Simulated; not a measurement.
Starting geometry of a relaxation of a model of amorphous Al$_{30}$O$_{48}$H$_{6}$, as a machine-learned potential (CHGNet) left it. It is a model cell: composition and starting density were chosen by hand, and all elements were melted together.

```
Al5HO8
1.0
    9.61830     0.00000     0.00000
    0.00000     9.61830     0.00000
    0.00000     0.00000     9.61830
Al O H
30 48 6
Direct
  0.81917   0.92898   0.72079
  0.53352   0.63299   0.32929
  0.25054   0.60256   0.73525
  0.52075   0.80617   0.77714
  0.02505   0.70151   0.57901
  0.19572   0.39490   0.92276
  0.87803   0.96744   0.03301
  0.49477   0.06363   0.64202
  0.70226   0.58565   0.61225
  0.62693   0.43378   0.17157
  0.54325   0.88509   0.09115
  0.03163   0.71909   0.90552
  0.20030   0.94652   0.07644
  0.87014   0.62408   0.20535
  0.34429   0.31738   0.18684
  0.02854   0.13504   0.83829
  0.76828   0.83131   0.42696
  0.25025   0.89548   0.63410
  0.99051   0.14599   0.54118
  0.22982   0.25209   0.63847
  0.36431   0.11278   0.90098
  0.70332   0.17389   0.03017
  0.39606   0.96777   0.33693
  0.52344   0.35962   0.52635
  0.93188   0.41151   0.45949
  0.52053   0.37618   0.84182
  0.23345   0.46972   0.43020
  0.69730   0.17750   0.37687
  0.69796   0.63383   0.94900
  0.06597   0.88690   0.32308
  0.55126   0.75786   0.96315
  0.64587   0.45631   0.97013
  0.39473   0.96352   0.51625
  0.39463   0.20870   0.73138
  0.05590   0.37165   0.06218
  0.31103   0.26794   0.01165
  0.19995   0.37913   0.27555
  0.23480   0.93777   0.25989
  0.38095   0.72341   0.68548
  0.56487   0.20361   0.91767
  0.35088   0.61816   0.38598
  0.57141   0.18311   0.51368
  0.72702   0.99786   0.36766
  0.18139   0.76688   0.02266
  0.93068   0.48291   0.29466
  0.42329   0.14927   0.25872
  0.60132   0.45196   0.38949
  0.69731   0.98721   0.06954
  0.35556   0.47024   0.83258
  0.15623   0.56078   0.57422
  0.50104   0.82734   0.26107
  0.68119   0.61469   0.19196
  0.44976   0.46365   0.17642
  0.60216   0.43438   0.67561
  0.16004   0.07373   0.62117
  0.11505   0.77462   0.73527
  0.98725   0.04231   0.38869
  0.64226   0.70314   0.47359
  0.69439   0.25880   0.19619
  0.63659   0.95187   0.70878
  0.68582   0.68531   0.76622
  0.11992   0.55848   0.86971
  0.90548   0.09352   0.70214
  0.39029   0.95928   0.77838
  0.16727   0.05084   0.92651
  0.88242   0.55190   0.57546
  0.08044   0.30986   0.52149
  0.34211   0.35793   0.52652
  0.87470   0.82641   0.58105
  0.12007   0.28780   0.79166
  0.39630   0.99173   0.04953
  0.88638   0.15067   0.97790
  0.14417   0.81322   0.47889
  0.87968   0.65384   0.01744
  0.83777   0.25344   0.46682
  0.01746   0.93582   0.13810
  0.90663   0.76922   0.31484
  0.90542   0.87429   0.87747
  0.88633   0.03415   0.36001
  0.25737   0.70112   0.01241
  0.98870   0.29471   0.05544
  0.30111   0.70059   0.42219
  0.09373   0.37848   0.16412
  0.42405   0.10323   0.16228
```

Calculation: PBE, scalar-relativistic without spin-orbit coupling (plane waves to 420 eV, PAW). Sampling: the zone centre alone; Fermi-Dirac width 0.02 eV; no spin polarisation. The cell may change its volume and shape.

Bonds are counted up to Al-Al 2.66 Å, Al-O 2.28 Å, Al-H 1.82 Å, O-O 1.58 Å, O-H 1.24 Å, H-H 0.90 Å. Two cations that share two anions don't count as bonded, nor two that share one unless they lie closer than Al-Al 2.59 Å.

**Question.** What does the relaxation do?

**Answer.** The energy falls by 24 meV/atom in 32 steps, and the largest force component goes from 0.38 to 0.018 eV/Å. The run converged. The volume changes by -0.2 %, to 887.8 Å³ (the energy change holds a step of up to some meV/atom where a fresh plane-wave basis is taken at the new cell). Stress components of up to 0.1 GPa stay. Mean coordination at one set of cut-offs (metal atoms count anions alone where O, N, F or Cl are present): Al 4.57 to 4.67, O 2.98 to 3.04, H 1.00 to 1.00.

**Question.** Which 6 atoms move most, and how (Å, apart from the cell's own change and a common shift)?

**Answer.** 
| atom | dx | dy | dz |
|---|---|---|---|
| H79 | 0.55 | 0.81 | -0.62 |
| O43 | -0.82 | -0.11 | 0.04 |
| O45 | 0.49 | 0.33 | 0.38 |
| Al23 | 0.40 | -0.44 | 0.20 |
| Al28 | -0.46 | 0.02 | -0.05 |
| Al27 | -0.44 | -0.04 | -0.04 |
